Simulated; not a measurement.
**PbTiO3/SrVO3 cubic perovskite (001) superlattice Pb4Sr4Ti5V3O24 on SrVO3, with like interfaces (PbTiO3 held in this type, which need not be the stable form; untilted and non-polar, as the cell's symmetry holds it, where a distortion can lie lower)**

A (001) superlattice of 4 unit cells of PbTiO3 and 4 of SrVO3 (both in the cubic perovskite type), in-plane lattice that of SrVO3; the last plane of SrVO3 is replaced by that of PbTiO3, so both interfaces are alike; the cell holds Pb4O24Ti5Sr4V3 (PbTiO3 held in this type, which need not be the stable form; untilted and non-polar, as the cell's symmetry holds it, where a distortion can lie lower).

Method: PBE (plane waves to 420 eV, PAW). Spin–orbit coupling is left out; the runs are not spin-polarised; with elements this heavy it can move edges by tenths of an eV. Its k-point mesh 10×10×1, Fermi–Dirac width 0.05 eV.

```
Property                                                                                                                                                                                Result
-------------------------------------------------------------------------  -------------------------------------------------------------------------------------------------------------------
period                                                                                                                                                                                 31.83 Å
in-plane lattice vector                                                                                                                                                                3.858 Å
strain of bulk PbTiO3 held on this lattice, in plane and along the normal                                                                                                -2.73 %, then +2.54 %
band offsets                                                               not given, since the middle of a layer isn't like its bulk (the averaged potential bends, or planes rumple or pair)
```

```
CELL_PARAMETERS angstrom
      3.85821     0.00000     0.00000
      0.00000     3.85821     0.00000
      0.00000     0.00000    31.82900
ATOMIC_POSITIONS crystal
  Pb 0.00000 0.00000 0.06329
  O  0.50000 0.50000 0.06312
  Ti 0.50000 0.50000 0.12682
  O  0.50000 0.00000 0.12684
  O  0.00000 0.50000 0.12684
  Pb 0.00000 0.00000 0.19089
  O  0.50000 0.50000 0.19083
  Ti 0.50000 0.50000 0.25469
  O  0.50000 0.00000 0.25469
  O  0.00000 0.50000 0.25469
  Pb 0.00000 0.00000 0.31849
  O  0.50000 0.50000 0.31855
  Ti 0.50000 0.50000 0.38256
  O  0.50000 0.00000 0.38253
  O  0.00000 0.50000 0.38253
  Pb 0.00000 0.00000 0.44609
  O  0.50000 0.50000 0.44626
  Ti 0.50000 0.50000 0.51028
  O  0.50000 0.00000 0.51130
  O  0.00000 0.50000 0.51130
  Sr 0.00000 0.00000 0.57213
  O  0.50000 0.50000 0.57301
  V  0.50000 0.50000 0.63384
  O  0.50000 0.00000 0.63371
  O  0.00000 0.50000 0.63371
  Sr 0.00000 0.00000 0.69401
  O  0.50000 0.50000 0.69410
  V  0.50000 0.50000 0.75469
  O  0.50000 0.00000 0.75469
  O  0.00000 0.50000 0.75469
  Sr 0.00000 0.00000 0.81537
  O  0.50000 0.50000 0.81528
  V  0.50000 0.50000 0.87553
  O  0.50000 0.00000 0.87566
  O  0.00000 0.50000 0.87566
  Sr 0.00000 0.00000 0.93725
  O  0.50000 0.50000 0.93637
  Ti 0.50000 0.50000 0.99909
  O  0.50000 0.00000 0.99807
  O  0.00000 0.50000 0.99807
```
